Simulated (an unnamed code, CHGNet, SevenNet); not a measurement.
**ZrAu₂ (I4/mmm, No. 139; cell taken from a computed entry): lattice constant a by level of theory**

No measured value is used here.

```csv
level (code),value (Å)
CHGNet 0.3.0,3.640
SevenNet-0,3.615
SevenNet-l3i5,3.623
LDA (unnamed code),…
PBE (unnamed code),3.596
PBEsol (unnamed code),…
PBE-D3(BJ) (unnamed code),3.547
```

Problem. Complete the blanks.

Solution. 
- LDA (unnamed code), value (Å): 3.517
- PBEsol (unnamed code), value (Å): 3.542

Density-functional levels without +SOC have no spin–orbit coupling. CHGNet 0.3.0, SevenNet-0, SevenNet-l3i5, LDA, PBE, PBEsol, PBE-D3(BJ): the relaxation could not lower the start's symmetry, so the cell can be a saddle point above a distorted one. The unnamed code's density-functional and Hartree–Fock values are scalar-relativistic unless marked +SOC, with PAW data made under PBE.

Machine-learned potentials (CHGNet 0.3.0, SevenNet-0, SevenNet-l3i5) are trained on DFT data: a solid inside that data is no test of them.
